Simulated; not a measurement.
Stackings of TiSe2 on HfS2

Shifts are of the upper layer in fractions of its own cell; each row is held in its registry by symmetry or ends near it. The vacuum step is the top level less the bottom one. Sheets (HfS2 octahedral (1T); TiSe2 octahedral (1T); layers strained to one cell).

Method: PBE+D3(BJ) (plane waves to 420 eV, PAW). Spin–orbit coupling is left out; the runs are not spin-polarised. A dipole correction is on.

| registry and contact | space group | spacing (Å) | energy over the lowest (meV/Å²) | vacuum step (eV) |
|---|---|---|---|---|
| antiparallel, no shift; facing Se atop S | P3m1 | 3.43 | 8.0 | -0.03 |
| antiparallel, shifted by (1/3,2/3); facing atoms over hollows or bridges | P3m1 | 2.96 | 1.7 | -0.01 |
| antiparallel, shifted by (2/3,1/3); facing atoms over hollows or bridges | P3m1 | 2.96 | 1.9 | +0.12 |
| parallel, no shift; facing atoms over hollows or bridges | P3m1 | 2.88 | 0.0 | +0.06 |
| parallel, shifted by (1/3,2/3); facing atoms over hollows or bridges | P3m1 | 3.04 | [?] | -0.02 |
| parallel, shifted by (2/3,1/3); facing Se atop S | P3m1 | 3.44 | 8.1 | 0.00 |

Problem. Fill in the missing entries.

Solution. 
- parallel, shifted by (1/3,2/3); facing atoms over hollows or bridges, energy over the lowest (meV/Å²): 3.0
